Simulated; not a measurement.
Carrier doping in KNbO3

Start from KNbO3 (space group P4mm, No. 99; a = 3.975 Å, c = 4.108 Å).

Carriers are added at fixed cell with a uniform background; the Fermi–Dirac width is that of 300 K.

Calculations: plane-wave PAW DFT at the r2SCAN level (unnamed code 500 eV), spin-orbit coupling left out.

Candidates:
(a) holes 7.0×10^21 cm⁻³
(b) holes 2.0×10^21 cm⁻³
(c) electrons 1.0×10^22 cm⁻³

Base values:

```
Item                           Result
----------------------------  -------
Gap between the host's bands  2.00 eV
```

Order them by gap between the host's bands, lowest first.

(b) holes 2.0×10^21 cm⁻³ (2.13 eV), (a) holes 7.0×10^21 cm⁻³ (2.30 eV), (c) electrons 1.0×10^22 cm⁻³ (2.45 eV)

Charged cell with a jellium background: band edges are those of the host's band count, energies are not comparable with the neutral cell, and many-body gap narrowing is missing. Whether these cells are dynamically stable was not tested. This is not the structure that KNbO3 has at room temperature and ambient pressure.
